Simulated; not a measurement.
Start from AlAs in the zinc blende structure (space group F-43m, No. 216; a = 5.678 Å).

The change: hydrostatic tension (pressure −1 GPa).

Levels (PAW): r2SCAN (500 eV, no spin-orbit coupling); HSE06+SOC (420 eV, spin-orbit coupling included).

The geometry is relaxed with r2SCAN.

| Item | Value |
|---|---|
| r2SCAN valence-band top at Γ | 0.00, 0.00, 0.00 eV |
| r2SCAN band gap | 1.83 eV |

### Question
What does HSE06+SOC give at this geometry for the valence-band top at Γ and band gap?

### Answer
The valence-band top at Γ (three highest Kramers pairs, from the VBM) changes from 0.00, 0.00, 0.00 eV to 0.00, 0.00, -0.32 eV; the band gap grows by 0.174 eV to 2.01 eV. The threefold valence maximum splits by Δso ≈ 0.32 eV.

Single points use the geometry relaxed with r2SCAN. Their cutoffs differ, which shifts pressures a little. The hybrid gap comes from the SCF mesh plus the semilocal run's edge points and a few special points and is an upper bound. Differences between runs with and without spin-orbit coupling are approximate. Load acts through the strain it causes; cell and atoms are relaxed under it. No phonon test of stability was made.
